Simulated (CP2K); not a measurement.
**Convergence study of the k-point mesh for C (P3m1, 4 atoms in the cell)**

```
CELL_PARAMETERS angstrom
      2.46738     0.00000     0.00000
     -1.23369     2.13681     0.00000
      0.00000     0.00000     6.73013
ATOMIC_POSITIONS crystal
  C  0.00000 0.00000 0.25743
  C  0.00000 0.00000 0.75000
  C  0.33333 0.66667 0.25000
  C  0.66667 0.33333 0.75000
```

Method: PBEsol, GPW, DZVP-MOLOPT-SR-GTH basis, GTH-PBE potentials (GTH_POTENTIALS) in CP2K.

Base settings: CUTOFF = 400 Ry; REL_CUTOFF = 50 Ry; SMEAR/METHOD = GAUSSIAN; SIGMA = 0.1 eV; KPOINTS/SCHEME = MONKHORST-PACK 7 7 3; XC_FUNCTIONAL = PBE:PBESOL; C/BASIS_SET = DZVP-MOLOPT-SR-GTH-q4; C/POTENTIAL = GTH-PBE-q4; METHOD = GPW; EPS_DEFAULT = 1e-10.

Moved along: GAMMA_CENTERED.

The second cell is the first with its lattice scaled by 0.98.

Only quantities that move along the ladder and can be compared are tabulated.

The starting cell has typed, rounded lattice constants, without a prior relaxation at this level. Its lattice was rescaled by up to half a per cent. One atom was moved a little off its site on purpose. Values carry the incompleteness of an atom-centred basis. The potentials were made for another functional than the one used.

```csv
KPOINTS/SCHEME,free energy less the last step's (meV/atom),energy of the compressed cell less the first (meV/atom),pressure (GPa),largest difference of a force vector from the last step's (eV/Å)
MONKHORST-PACK 3 3 1,248.27,36.98,2.32,0.037
MONKHORST-PACK 4 4 2,-14.04,27.27,-0.50,0.028
MONKHORST-PACK 5 5 2,9.51,29.26,0.09,0.005
MONKHORST-PACK 6 6 2,19.65,29.80,0.25,0.054
MONKHORST-PACK 7 7 2,-5.24,28.79,-0.05,0.007
MONKHORST-PACK 7 7 3,-5.45,28.74,-0.07,0.007
MONKHORST-PACK 8 8 3,-0.84,28.87,-0.02,0.002
MONKHORST-PACK 9 9 3,3.85,29.10,0.04,0.006
MONKHORST-PACK 10 10 3,-1.66,28.94,-0.01,0.004
MONKHORST-PACK 11 11 4,-0.87,28.89,-0.02,0.002
MONKHORST-PACK 12 12 4,1.27,29.02,0.02,0.005
MONKHORST-PACK 13 13 4,-0.68,28.97,0.00,0.003
MONKHORST-PACK 14 14 5,-0.65,28.92,-0.01,0.002
MONKHORST-PACK 16 16 5,-0.38,28.98,0.00,0.003
MONKHORST-PACK 18 18 6,0.00,28.97,0.00,0.000
```

Coarsest KPOINTS/SCHEME that holds the pressure within 0.05 GPa of the last step, with all finer ones: MONKHORST-PACK 8 8 3; the step before is off by 0.07 GPa.

Coarsest KPOINTS/SCHEME that holds the energy of the compressed cell less the first within 0.5 meV/atom of the last step, with all finer ones: MONKHORST-PACK 7 7 2; the step before is off by 0.83 meV/atom.

Coarsest KPOINTS/SCHEME that holds the free energy within 2 meV/atom of the last step, with all finer ones: MONKHORST-PACK 10 10 3; the step before is off by 3.8 meV/atom.

The energy difference between the two cells stays within 1 meV/atom of the last step's from MONKHORST-PACK 5 5 2 on, the total only from MONKHORST-PACK 13 13 4 on: much of the error is common to both cells and cancels.

Two neighbours can agree and both be off: MONKHORST-PACK 7 7 2 and MONKHORST-PACK 7 7 3 differ by 0.21 meV/atom in the free energy, yet lie about 5.4 meV/atom from the last step.
